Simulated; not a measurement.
A computed series for SiO2: response to strain

The parent structure is SiO$_{2}$ (space group I4/mmm, No. 139; a = 8.972 Å, c = 5.251 Å; a cell from a computed database, its experimental status unchecked). Axes: x, y, z lie along a, b, c of the conventional cell.

Strains are applied to the cell and any free atomic positions relax; under biaxial strain the out-of-plane vector relaxes too; under stress the whole cell relaxes. All relaxations start from the symmetric framework and keep the symmetry that the strain leaves. Oxygens on inversion centres thus keep straight Si–O–Si links, and compression shortens bonds where a framework free to buckle could bend these links at a lower energy.

Level of theory: PBEsol, PAW, cutoff 420 eV, no spin-orbit coupling.

Notes on the quantities. energy relative to the base: free energy F.

```json
[
 {"change": "base", "energy relative to the base": "0 meV/atom", "width of the top valence band": "0.36 eV", "shortest interatomic distance": "1.607 Å"},
 {"change": "biaxial strain −0.94 %, plane normal [001], relaxed out of plane", "energy relative to the base": "+1.6 meV/atom", "width of the top valence band": "0.40 eV", "shortest interatomic distance": "1.605 Å"},
 {"change": "isotropic strain −5.92 %", "energy relative to the base": "+0.265 eV/atom", "width of the top valence band": "0.73 eV", "shortest interatomic distance": "1.517 Å"},
 {"change": "uniaxial strain ε_yy = −0.20 %", "energy relative to the base": "0.0 meV/atom", "width of the top valence band": "–", "shortest interatomic distance": "1.606 Å"},
 {"change": "uniaxial stress, 5 GPa compression along z", "energy relative to the base": "+9.3 meV/atom", "width of the top valence band": "0.50 eV", "shortest interatomic distance": "1.596 Å"}
]
```

A biaxial case was relaxed in a doubled cell and then solved in the primitive one. Stability under load was not tested beyond the relaxation.
